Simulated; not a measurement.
**A computed series for Sr: thickness series**

Start from Sr in the hcp (Mg type) structure (space group P6_3/mmc, No. 194; a = 4.190 Å, c = 6.886 Å). Axes: x lies along a and z along c of the hexagonal cell.

Free-standing slabs (1 atom(s) a layer) normal to the z axis with 15 Å of vacuum; in-plane cell held at bulk.

Computed with plane-wave PAW DFT at the PBEsol level (unnamed code 420 eV), no spin-orbit coupling.

Notes on the quantities. excess energy per area of both faces: slab less bulk energy over the cell's area: twice a surface energy; uncertain by up to 0.07 J/m²; layer's space group: with vacuum.

| variant | excess energy per area of both faces | thickness between the outermost nuclei | shortest interatomic distance | layer's space group |
|---|---|---|---|---|
| base | – | – | 4.190 Å | – |
| 1 layer | – | – | 4.190 Å | P6/mmm (No. 191) |
| 2 layers | 0.75 J/m² | 3.25 Å | 4.048 Å | P-3m1 (No. 164) |
| 3 layers | 0.78 J/m² | 6.66 Å | 4.116 Å | P-6m2 (No. 187) |
| 4 layers | 0.78 J/m² | 10.09 Å | 4.119 Å | P-3m1 (No. 164) |
| 5 layers | 0.78 J/m² | 13.53 Å | 4.124 Å | P-6m2 (No. 187) |
| 6 layers | 0.8 J/m² | 16.96 Å | 4.121 Å | P-3m1 (No. 164) |
| 7 layers | 0.8 J/m² | 20.41 Å | 4.123 Å | P-6m2 (No. 187) |

Slab and bulk use different k-meshes, which limits the precision of the excess energy. Stability against distortions was not tested. This is not the structure that Sr has at room temperature and ambient pressure.
